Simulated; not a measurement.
**Unnamed-code run on CuPt₇ (Fm-3m, 8 atoms in the cell): self-consistent single point**

Method of the run: PBEsol, PAW files made with PBE (plane waves; the unnamed code).

This input was run:

Unnamed-code input:
```yaml
crystal:
  lattice:
    - [0.000000, 3.998591, 3.998591]
    - [3.998591, 0.000000, 3.998591]
    - [3.998591, 3.998591, 0.000000]
  atoms:
    - { symbol: Cu, position: [0.500000, 0.500000, 0.500000] }
    - { symbol: Pt, position: [0.000000, 0.000000, 0.000000] }
    - { symbol: Pt, position: [0.000000, 0.500000, 0.000000] }
    - { symbol: Pt, position: [0.500000, 0.000000, 0.000000] }
    - { symbol: Pt, position: [0.500000, 0.000000, 0.500000] }
    - { symbol: Pt, position: [0.000000, 0.500000, 0.500000] }
    - { symbol: Pt, position: [0.000000, 0.000000, 0.500000] }
    - { symbol: Pt, position: [0.500000, 0.500000, 0.000000] }
basis:
  ecutwfc: 30.9 Ry
kpoints:
  mp_grid: { grid: [7, 7, 7] }
hamiltonian:
  xc: pbesol
  pseudopotentials: { paw: { folder: ./paw }, kind: paw }
scf:
  occupations: { method: gaussian, width: 0.0073 Ry }
output:
  forces: true
  eigenvalues: true
  stress: true
```

The program printed (abridged):

```
Pseudopotentials: kind: paw
Pseudopotential: Cu, paw, valence charge 19
Pseudopotential: Pt, paw, valence charge 18
Crystal: 8 atoms, lattice volume = 127.865 Å³
Basis set: ecut = 420.4159175005146 eV, 2445 PW (Γ), exchange–correlation on 80×80×80 points (8 copies of the dense FFT grid, shifted against one another)
Bands: 87, of which v1, the nominal top of the filled ones, is band 73 counted from 1 (72 counted from 0)
Symmetry: 48 space group operations
Space group: Fm-3m (ITA 225), of the structure as read, at distance tolerance 5.0e-5 Å
k-points: 20 of 343
PAW frozen core: Cu, regenerated for the run's functional, and the local potential with it
PAW frozen core: Pt, regenerated for the run's functional, and the local potential with it
Initial density: superposition of atomic densities (chi_scale 0.1, normalization cell, long waves kept (reshape's long-wave potential 0.00 eV rms))
Initial wavefunctions: pseudopotential atomic-orbital guess
Eigensolver: davidson
Functional: x = pbesol(κ = 0.804, μ = 0.12345679012345678), c = pbesol(β = 0.046)
SCF iter   1: F=—  HF=-93291.583208 eV  |F-HF|=—  |Δ(HF+E_count)|=         —  Δρ=1.14e-1  dr2=2.15e1  ethr=3.10e-3  ⟨swp⟩=4.8  Hψ=5143  notcnv=0  defer=29
all-band conjugate gradients solve this SCF's bands
preconditioner: auto → Kerker (q_TF=auto, 2.786 Å⁻¹)
SCF iter   2: F=—  HF=-93287.692532 eV  |F-HF|=—  |Δ(HF+E_count)|=    3.89e0  Δρ=5.43e-2  dr2=5.21e0  ethr=3.10e-3  ⟨swp⟩=2.0  Hψ=2897  notcnv=0  defer=120
SCF iter   3: F=—  HF=-93286.533008 eV  |F-HF|=—  |Δ(HF+E_count)|=    1.16e0  Δρ=1.85e-2  dr2=5.09e-1  ethr=3.10e-3  ⟨swp⟩=2.0  Hψ=3333  notcnv=0  defer=120
SCF iter   4: F=—  HF=-93286.437608 eV  |F-HF|=—  |Δ(HF+E_count)|=   9.54e-2  Δρ=1.68e-2  dr2=1.95e-1  ethr=3.51e-4  ⟨swp⟩=2.0  Hψ=3471  notcnv=0  defer=129
SCF iter   5: F=—  HF=-93286.414787 eV  |F-HF|=—  |Δ(HF+E_count)|=   2.28e-2  Δρ=6.59e-3  dr2=5.30e-2  ethr=1.35e-4  ⟨swp⟩=2.0  Hψ=2231  notcnv=0  defer=129
SCF iter   6: F=—  HF=-93286.414695 eV  |F-HF|=—  |Δ(HF+E_count)|=   9.18e-5  Δρ=3.43e-3  dr2=1.45e-2  ethr=3.66e-5  ⟨swp⟩=2.0  Hψ=1943  notcnv=0  defer=129
SCF iter   7: F=—  HF=-93286.415088 eV  |F-HF|=—  |Δ(HF+E_count)|=   3.93e-4  Δρ=1.81e-3  dr2=4.49e-3  ethr=1.00e-5  ⟨swp⟩=1.3  Hψ=1661  notcnv=0  defer=129
SCF iter   8: F=—  HF=-93286.414581 eV  |F-HF|=—  |Δ(HF+E_count)|=   5.06e-4  Δρ=1.63e-4  dr2=5.50e-5  ethr=3.10e-6  ⟨swp⟩=1.9  Hψ=1830  notcnv=0  defer=129
SCF iter   9: F=—  HF=-93286.414582 eV  |F-HF|=—  |Δ(HF+E_count)|=   7.92e-7  Δρ=7.60e-5  dr2=6.40e-6  ethr=3.80e-8  ⟨swp⟩=2.0  Hψ=3070  notcnv=0  defer=129
SCF iter  10: F=—  HF=-93286.414578 eV  |F-HF|=—  |Δ(HF+E_count)|=   4.29e-6  Δρ=9.44e-6  dr2=1.14e-7  ethr=4.42e-9  ⟨swp⟩=2.0  Hψ=2972  notcnv=0  defer=129
SCF iter  11: F=-93286.414578 eV  HF=-93286.414578 eV  |F-HF|=3.45e-9  |Δ(HF+E_count)|=   1.30e-8  Δρ=2.16e-6  dr2=7.95e-9  ethr=6.90e-11  ⟨swp⟩=9.1  Hψ=6431  notcnv=0
SCF 1 converged in 11 iterations: F = -93286.414578 eV  dr2 = 7.95e-9
SCF converged after 11 iterations
Free energy (F): -93286.414578 eV
Harris-Foulkes:  -93286.414578 eV  (|F-HF|=3.45e-9)
Internal energy: -93286.362021 eV  (E = F + TS)
E sigma→0 (E₀):  -93286.388300 eV
Entropy (-TS):   -0.052556 eV (-6.570 meV/atom)
Fermi energy:    19.988160 eV
--- Per-component energies (eV) ---
  E_band       = -1560.024109
  E_kinetic    = 4417.855085
  E_local      = -15581.196813  (includes V_loc(G=0)·N_el)
  E_nonlocal   = 2344.646508
  E_hartree    = 6105.916126
  E_xc         = -1676.690429
  E_vxc        = -1973.276045  (∫ρ·V_xc dr)
  E_paw        = -67199.650447  (= ΣΔE_a)
  E_vpaw       = -2979.894638  (= ΣTr[D̂ρ^β])
  E_aug_tail   = 0.010041  (compensation charges beyond the density's cutoff)
  E_ewald      = -21699.467513
  E_core_change = 2.215421  (= ΣΔE_core)
  E_smearing   = -0.052556  (= −TS)
  E_closure    = -0.000000  (closes the sum)
  Σ components = -93286.414578   (vs F -93286.414578, Δ=0.00e0)
--- Forces (eV/Å), atoms counted from 1 ---
  atom   1  Cu     0.00000000    -0.00000000    -0.00000000
   [... zero for the other atoms too ...]
  max |Σ_I F_I| component: 7.22e-28 eV/Å
--- Stress (GPa, compression-positive) ---
      -19.346638       0.000000      -0.000000
        0.000000     -19.346638      -0.000000
        0.000000       0.000000     -19.346638
  P = ⅓ Tr σ = -19.3466 GPa (-193.466 kbar)
  The stress holds the Pulay correction. Without it, at fixed plane waves, as pw.x and ABINIT print it: P = -19.4110 GPa
--- Band table (eV; the first three rows and the last of 20) ---
  k-point 0: bands = ["-91.1914", "-78.5150", "-78.3043", "-78.2884", "-78.2884", "-78.2884", "-78.2802", "-78.2802", "-48.7316", "-48.7316", "-48.7316", "-32.7071", "-32.7071", "-32.7071", "-32.6321", "-32.4891", "-32.4891", "-32.4891", "-32.4055", [...]
  k-point 1: bands = ["-91.1914", "-78.5150", "-78.3036", "-78.2892", "-78.2880", "-78.2880", "-78.2806", "-78.2806", "-48.7316", "-48.7316", "-48.7316", "-32.7011", "-32.7011", "-32.6937", "-32.6216", "-32.4949", "-32.4809", "-32.4809", "-32.4113", [...]
  k-point 2: bands = ["-91.1914", "-78.5149", "-78.3014", "-78.2914", "-78.2868", "-78.2868", "-78.2817", "-78.2817", "-48.7316", "-48.7316", "-48.7316", "-32.6868", "-32.6868", "-32.6578", "-32.5939", "-32.5143", "-32.4583", "-32.4583", "-32.4248", [...]
  k-point 19: bands = ["-91.1914", "-78.5147", "-78.2946", "-78.2942", "-78.2883", "-78.2876", "-78.2832", "-78.2821", "-48.7316", "-48.7316", "-48.7316", "-32.6491", "-32.6251", "-32.6226", "-32.5197", "-32.5142", "-32.4853", "-32.4751", [...]
```

The run converged in 11 iterations.

The starting cell comes from a database of computed structures (which also holds hypothetical and non-ambient phases and stackings), without a prior relaxation at this level. Its lattice was rescaled by a random factor within 2.5 % of one. Spin-orbit coupling is off. Spin polarisation is off. With a pressure of about -19 GPa the cell is away from its equilibrium volume at this level. The unnamed code's pressure includes its estimate of the finite-basis (Pulay) stress.
